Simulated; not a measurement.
Rock-salt InAs (model structure)

These are PBE (plane waves, PAW) values and carry that method's errors.

Run with plane-wave cutoff 500 eV, 12×12×12 k mesh, Fermi–Dirac smearing 0.05 eV, scalar-relativistic PAW data made under PBE.

Cell (relaxed at this level):

```xyz
2
Lattice="0.0000 2.8755 2.8755 2.8755 0.0000 2.8755 2.8755 2.8755 0.0000" Properties=species:S:1:pos:R:3 pbc="T T T"
In     0.0000     0.0000     0.0000
As     2.8755     2.8755     2.8755
```

For rock-salt InAs (model structure), the band gap is zero (no gap).

Note: the relaxation could raise the start's symmetry but not lower it, so the cell can be a saddle point.

Spin–orbit coupling is not included.

Static lattice: no zero-point or thermal effects.

A model structure was made by putting elements into a prototype or built by hand; it is no filed structure, need not be a known phase, and can be a saddle point held by its symmetry.

The program is a code for electronic structure.
